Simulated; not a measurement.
## K: biaxial strain −2.00 %, plane normal [001], relaxed out of plane

Base system: K in the bcc (W type) structure (space group Im-3m, No. 229; a = 5.2881 Å; relaxed with 0.1 eV smearing). Axes: x, y, z lie along the cube axes.

One thing is altered: compressive biaxial strain of 2.00 % in the plane normal to [001], as in epitaxy on a mismatched substrate; the out-of-plane cell vector and the atoms relax.

Computed with PBE/PAW, spin-orbit coupling left out. Settings: 18×18×18 k-points, 0.1 eV Fermi–Dirac smearing.

| quantity | base | changed | shift |
|---|---|---|---|
| volume per atom | 73.94 Å³ | 73.68 Å³ | -0.26 Å³ |
| space group | Im-3m (No. 229) | I4/mmm (No. 139) | – |
| energy relative to the base (free energy F) | 0 meV/atom | +0.2 meV/atom | +0.2 meV/atom |
| band gap | zero | zero | – |
| out-of-plane strain | – | +3.76 % | – |
| ratio −ε⊥/ε∥ | – | 1.88 | – |
| mean in-plane stress (compression positive) | – | 0.0 GPa | – |

Final structure (turned so that z lies along the plane normal):

```yaml
crystal:
  lattice:
    - [5.18232, 0.00000, 0.00000]
    - [0.00000, 5.18232, 0.00000]
    - [2.59116, -2.59116, 2.74343]
  atoms:
    - { symbol: K, position: [0.00000, 0.00000, 0.00000] }
```

No phonon test of stability was made.
